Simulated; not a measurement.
Results of PBEsol (PAW) for Ga₂Se₃ (Cc, No. 9).

Run with plane-wave cutoff 500 eV, 8×8×6 k mesh (along the axes of the cell as run), gaussian smearing 0.02 eV, scalar-relativistic PAW data made under PBE.

Cell (relaxed at this level):

```
CELL_PARAMETERS angstrom
      3.32457    -5.82638    -0.00573
      3.32457     5.82638    -0.00573
     -2.12969     0.00000     6.28434
ATOMIC_POSITIONS crystal
  Ga 0.72119 0.21840 0.49507
  Ga 0.21840 0.72119 0.99507
  Ga 0.41411 0.58558 0.49879
  Ga 0.58558 0.41411 0.99879
  Se 0.25091 0.40674 0.11085
  Se 0.40674 0.25091 0.61085
  Se 0.78905 0.95366 0.64161
  Se 0.95366 0.78905 0.14161
  Se 0.09709 0.62281 0.60609
  Se 0.62281 0.09709 0.10609
```

**Question.** Estimate the band gap that the calculation returns.

**Answer.** 
- band gap = 1.08 eV (on the SCF k mesh)

Measured, for comparison: band gap 2.05 eV (temperature not stated, no zero-point or thermal correction, compiled measured gap; kind and temperature not stated; as tabulated in Kothakonda et al. (2022), arXiv:2208.02841).

Spin–orbit coupling is not included.

Static lattice: no zero-point or thermal effects.

The result took about 40 core-minutes (a rough figure).
